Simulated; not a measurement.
A structure of BN 4H (hchc) (a stacking that need not occur in nature) off equilibrium:

```
CELL_PARAMETERS angstrom
      2.56305     0.00000     0.00000
     -1.28153     2.21967     0.00000
      0.00000     0.00000     8.37089
ATOMIC_POSITIONS crystal
  B  0.00000 0.00000 0.00000
  N  0.00000 0.00000 0.18750
  B  0.66667 0.33334 0.25000
  N  0.66667 0.33334 0.43750
  B  0.33333 0.66667 0.50000
  N  0.33333 0.66667 0.68750
  B  0.66667 0.33334 0.75000
  N  0.66667 0.33334 0.93750
```

All values below come from PBE (plane waves to 420 eV, PAW). Spin–orbit coupling is left out. Its k-point mesh 9×9×3, Fermi–Dirac width 0.01 eV.

Task: What forces act on the atoms (eV/Å, in the order given), and what is the pressure?

Result: 
```csv
atom,Fx,Fy,Fz
B1,0.000,0.000,-0.105
N2,0.000,0.000,0.180
B3,0.000,0.000,0.118
N4,0.000,0.000,-0.194
B5,0.000,0.000,-0.105
N6,0.000,0.000,0.180
B7,0.000,0.000,0.118
N8,0.000,0.000,-0.194
```

Pressure: 0.44 GPa.
